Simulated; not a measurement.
## InS under a change: S → Cl

Consider InS (space group Pnnm, No. 58; a = 4.378 Å, b = 10.683 Å, c = 3.950 Å).

Modification: Cl takes the place of S on all its sites, then cell and atoms are relaxed.

Method: PBEsol (PAW, no spin-orbit coupling), earlier PAW set. Settings: 8×8×8 k-points, 0.05 eV Fermi–Dirac smearing, for the changed cell.

- Volume per atom: 27.57 Å³ (base 23.09 Å³)
- Space group: Cmcm (No. 63) (base Pnnm (No. 58))
- Shortest interatomic distance: 5.343 bohr (base 4.756 bohr)
- Band gap: 0.74 eV (base 0.83 eV)
- Gap character: indirect, Σ₀–Γ (10 % along) → T–Y (33 % along)
- Smallest direct gap: 1.06 eV (base 1.47 eV)
- Electron mass: 0.34 mₑ along a, 0.36 mₑ along b, 0.13 mₑ along c (off the special points) (base 0.58 mₑ along a, 0.13 mₑ along b, 0.50 mₑ along c (off the special points))

Final structure:

```xyz
4
Lattice="2.1244 -5.9479 0.0000 2.1244 5.9479 0.0000 0.0000 0.0000 4.3637" Properties=species:S:1:pos:R:3 pbc="T T T"
In     2.1244    -4.6670     1.0909
In     2.1244     4.6670     3.2728
Cl     2.1244    -1.8398     1.0909
Cl     2.1244     1.8398     3.2728
```

Masses are band curvatures over ±0.01 Å⁻¹ around the edge. No phonon test of stability was made. For InCl in this form, whether it has been made was not checked. k-point labels follow each cell's own Brillouin zone.
